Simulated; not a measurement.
Cohesive energy of TiAl3 (I4/mmm, No. 139) at several levels of theory

No measured value is used here.

| level (code) | value (eV/atom) | cell (Å³/atom) |
|---|---|---|
| LDA | 5.03 | 15.15 |
| BLYP | 3.27 | 16.44 |
| PBE | 4.29 | 15.94 |
| PBEsol | 4.72 | 15.57 |
| RPBE | 3.96 | 16.28 |
| PBE-D4 | 4.62 | 15.46 |
| r²SCAN | 4.30 | 15.65 |
| r²SCAN-D4 | 4.41 | 15.51 |
| PBE0 | 4.05 | 15.61 |

The free Ti atom was set to a moment of 4 µB (LDA, BLYP, PBEsol, RPBE) or ended there (PBE), as in 3d³4s¹. The real atom's ground state is the 3d²4s² triplet, with 2 µB. BLYP, PBE0: the free atom's electronic state is in doubt. PBE0: the run has no spin polarisation, so it can have missed a magnetic state. Each level is taken at its own relaxed cell. Cutoffs and k meshes differ between the levels. The program's density-functional and Hartree–Fock values are scalar-relativistic unless marked +SOC, with PAW data made under PBE.

The program is a code for electronic structure.
